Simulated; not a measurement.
A thermal frame of MoSi2 (C11b type), cell Si36Mo18, begun in the crystal structure, held near 10 GPa [in the run: it stayed crystalline; mean temperature 290 K (target 300 K); density 6.44 g/cm³, volume -3 % from the start crystal's], from MD with PBE at 300 K. Computed with PBE (plane waves, PAW).

* **plane-wave cutoff**: 420 eV
* **k-points**: 2x2x2 mesh shifted by half a step
* **Fermi-Dirac width**: 0.086 eV
* **spin**: not polarised; no spin-orbit coupling

A check of the k-sampling: on the last frame of the same run a denser mesh moved the PBE forces by 0.055 eV/Å rms, the static pressure by 0.14 GPa and the free energy by 3 meV/atom.

```
CELL_PARAMETERS angstrom
      9.52195     0.00000     0.00000
      0.00000     9.52930     0.00000
      0.00000     0.00000     7.78071
ATOMIC_POSITIONS crystal
  Si 0.16699 0.15272 0.17897
  Si 0.99628 0.99512 0.35073
  Si 0.99870 0.98209 0.67718
  Si 0.16867 0.15705 0.85980
  Mo 0.99986 0.99170 0.01799
  Mo 0.16696 0.15755 0.52541
  Si 0.16011 0.48488 0.17727
  Si 0.00264 0.32894 0.35737
  Si 0.00498 0.31969 0.68095
  Si 0.17253 0.49118 0.85080
  Mo 0.99933 0.32404 0.02216
  Mo 0.16494 0.48720 0.51157
  Si 0.16677 0.82573 0.18517
  Si 0.99642 0.64922 0.35517
  Si 0.00364 0.65153 0.68409
  Si 0.16699 0.83468 0.86713
  Mo 0.00478 0.65668 0.02149
  Mo 0.16479 0.82141 0.51370
  Si 0.50749 0.15725 0.19659
  Si 0.33428 0.99191 0.35222
  Si 0.32917 0.98608 0.68013
  Si 0.50265 0.16047 0.85330
  Mo 0.32930 0.99297 0.01505
  Mo 0.49922 0.15734 0.51659
  Si 0.50355 0.47871 0.18522
  Si 0.33492 0.32294 0.34669
  Si 0.33815 0.32335 0.67603
  Si 0.50256 0.48497 0.84975
  Mo 0.33309 0.32323 0.01726
  Mo 0.49820 0.49813 0.51619
  Si 0.49636 0.81667 0.17395
  Si 0.33444 0.65744 0.33962
  Si 0.33269 0.66443 0.67921
  Si 0.49926 0.82124 0.84771
  Mo 0.32761 0.65202 0.01559
  Mo 0.49936 0.82872 0.51323
  Si 0.83288 0.15772 0.17382
  Si 0.65881 0.99409 0.35261
  Si 0.65541 0.99027 0.68160
  Si 0.83381 0.15836 0.84659
  Mo 0.66778 0.99439 0.01319
  Mo 0.83956 0.15668 0.51376
  Si 0.83228 0.48986 0.18867
  Si 0.67037 0.32453 0.35563
  Si 0.66418 0.32400 0.67684
  Si 0.83471 0.48169 0.84688
  Mo 0.66880 0.32525 0.01467
  Mo 0.83104 0.48237 0.51461
  Si 0.83552 0.81749 0.18708
  Si 0.67105 0.64972 0.35153
  Si 0.66861 0.66538 0.68012
  Si 0.83384 0.81855 0.85443
  Mo 0.66848 0.65829 0.02292
  Mo 0.83211 0.82124 0.52188
```

Q: Give the forces on atoms 3, 14, 18, 19, 40, 43 (eV/Å), the static pressure (no kinetic part).

A: 
| atom | Fx Fy Fz |
|---|---|
| Si3 | 0.114 0.607 0.608 |
| Si14 | 0.521 0.736 -0.129 |
| Mo18 | 0.286 0.206 0.252 |
| Si19 | -0.624 0.065 -1.848 |
| Si40 | 0.163 -0.387 0.017 |
| Si43 | 0.312 -0.149 -1.029 |
static pressure (no kinetic part): 9.49 GPa
